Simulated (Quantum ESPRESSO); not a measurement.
Worked example: self-consistent single point of Li3CrO4 (Cmc2_1, 16 atoms in the cell) in Quantum ESPRESSO.

Level of theory: PBEsol+U, GBRV 1.5 ultrasoft (PBESOL) pseudopotentials (plane waves; Quantum ESPRESSO).

The change in words: opposed starting moments; HUBBARD: atomic; U Cr-3d 3.7 eV → atomic; U Cr1-3d 3.7; U Cr2-3d 3.7 eV. Reference geometry:
```
Li3CrO4
1.0
    3.04586     4.02753     0.00000
   -3.04586     4.02753     0.00000
    0.00000     0.00000     6.23464
Li Cr O
6 2 8
Direct
  0.74221   0.25875   0.75112
  0.25779   0.74125   0.25112
  0.25875   0.74221   0.75112
  0.74125   0.25779   0.25112
  0.22750   0.22750   0.01363
  0.77250   0.77250   0.51363
  0.75241   0.75241   0.05901
  0.24759   0.24759   0.55901
  0.47456   0.02406   0.73591
  0.52544   0.97594   0.23591
  0.02406   0.47456   0.73591
  0.97594   0.52544   0.23591
  0.54549   0.54549   0.97666
  0.45451   0.45451   0.47666
  0.03970   0.03970   0.47525
  0.96030   0.96030   0.97525
```
Moments meant for the start of the reference run (this run flips the second Cr; each program seeds them in its own way; μB, in the order of the atoms Li Li Li Li Li Li Cr Cr O O O O O O O O): 0.0 0.0 0.0 0.0 0.0 0.0 3.0 3.0 0.0 0.0 0.0 0.0 0.0 0.0 0.0 0.0.

Reference input (self-consistent single point, DFT, PBEsol+U, plane waves, GBRV 1.5 ultrasoft (PBESOL) pseudopotentials): ecutwfc = 50 Ry; ecutrho = 400 Ry; occupations = smearing; smearing = gauss; degauss = 0.000734986 Ry; nspin = 2; K_POINTS = automatic 3 3 3 0 0 0; HUBBARD = atomic; U Cr-3d 3.7 eV; conv_thr = 1e-10 Ry; mixing_beta = 0.3. This run's input differs from it in these lines:

```diff
@@ -15,3 +15,3 @@
    nat = 16
-   ntyp = 3
+   ntyp = 4
    ecutwfc = 50
@@ -23,2 +23,3 @@
    starting_magnetization(2) = 0.214
+   starting_magnetization(3) = -0.214
 /
@@ -30,3 +31,4 @@
 Li     6.9400  li_pbesol_v1.4.uspp.F.UPF
-Cr    51.9961  cr_pbesol_v1.5.uspp.F.UPF
+Cr1   51.9961  cr_pbesol_v1.5.uspp.F.UPF
+Cr2   51.9961  cr_pbesol_v1.5.uspp.F.UPF
 O     15.9990  o_pbesol_v1.2.uspp.F.UPF
@@ -39,4 +41,4 @@
 Li   -0.2275000000    0.7725000000   -0.4863700000
-Cr   -0.2475900000    0.7524100000   -0.9409900000
-Cr   -0.7524100000    0.2475900000   -0.4409900000
+Cr1  -0.2475900000    0.7524100000   -0.9409900000
+Cr2  -0.7524100000    0.2475900000   -0.4409900000
 O    -0.5254400000    0.0240600000   -0.2640900000
@@ -52,3 +54,4 @@
 HUBBARD {atomic}
-U Cr-3d 3.7
+U Cr1-3d 3.7
+U Cr2-3d 3.7
```

The program printed (abridged):

```
     Self-consistent Calculation

     iteration #  1     ecut=    50.00 Ry     beta= 0.30

---- Real-time Memory Report at c_bands before calling an iterative solver
           518 MiB given to the printing process from OS
           256 MiB allocation reported by mallinfo(arena+hblkhd)
------------------

     =================== HUBBARD OCCUPATIONS ===================
     ------------------------ ATOM    7 ------------------------
     Tr[ns(  7)] (up, down, total) =   1.95400  0.70625  2.66025
     Atomic magnetic moment for atom   7 =   1.24775
     SPIN  1
     eigenvalues:
       0.195  0.240  0.273  0.334  0.911
     SPIN  2
   [... lines left out ...]
     atom   6 (R=0.137)  charge=  2.1037  magn= -0.0003
     atom   7 (R=0.118)  charge= 10.0828  magn=  0.9371
     atom   8 (R=0.118)  charge= 10.0814  magn= -0.9367
     atom   9 (R=0.118)  charge=  4.7982  magn=  0.0060
     atom  10 (R=0.118)  charge=  4.7982  magn= -0.0060
     atom  11 (R=0.118)  charge=  4.7982  magn=  0.0060
     atom  12 (R=0.118)  charge=  4.7982  magn= -0.0060
     atom  13 (R=0.118)  charge=  4.7870  magn= -0.0769
     atom  14 (R=0.118)  charge=  4.7870  magn=  0.0769
     atom  15 (R=0.118)  charge=  4.7855  magn=  0.0730
     atom  16 (R=0.118)  charge=  4.7855  magn= -0.0730
     End of self-consistent calculation

     the Fermi energy is     6.1489 ev

!    total energy              =    -695.40387743 Ry
     estimated scf accuracy    <          7.3E-11 Ry
     smearing contrib. (-TS)   =      -0.00000000 Ry
     internal energy E=F+TS    =    -695.40387743 Ry

     Hubbard energy            =       0.58138756 Ry

     total magnetization       =     0.00 Bohr mag/cell
     absolute magnetization    =     3.10 Bohr mag/cell

     convergence has been achieved in  25 iterations

     negative rho (up, down):  1.653E-03 1.973E-03

     Forces acting on atoms (cartesian axes, Ry/au):

     atom    1 type  1   force =     0.00043591   -0.00000548    0.00327450
     atom    2 type  1   force =    -0.00043587    0.00000558    0.00327310
   [... lines left out ...]
     Total force =     0.072969     Total SCF correction =     0.000017
   [... lines left out ...]

     negative rho (up, down):  1.653E-03 1.973E-03
          total   stress  (Ry/bohr**3)                   (kbar)     P=      -74.52
  -0.00043354   0.00000000   0.00000000          -63.78        0.00        0.00
   0.00000000  -0.00069406  -0.00000002            0.00     -102.10       -0.00
   0.00000000  -0.00000002  -0.00039215            0.00       -0.00      -57.69

   JOB DONE.
```

The run converged in 25 iterations. Against the reference run the pressure moves little (-7.40 to -7.45 GPa), the largest force goes from 0.756 to 0.777 eV/Å, the gap on the mesh goes from 0.815 to 1.025 eV and the size of the net moment goes from 0.12 to 0.00 μB/atom. The total energy goes from -9461.465 to -9461.452 eV per cell, so the opposed order lies slightly above the parallel one here.

The starting cell comes from a database of computed structures (which also holds hypothetical and non-ambient phases and stackings), without a prior relaxation at this level. Its lattice was rescaled by a random factor within 2.5 % of one. The magnetic order is the one reached from the typed start; others were not searched systematically. With U or open f shells several self-consistent states can exist. With a pressure of about -7 GPa the cell is away from its equilibrium volume at this level.

Cost on one core of a shared machine: roughly 5 min.
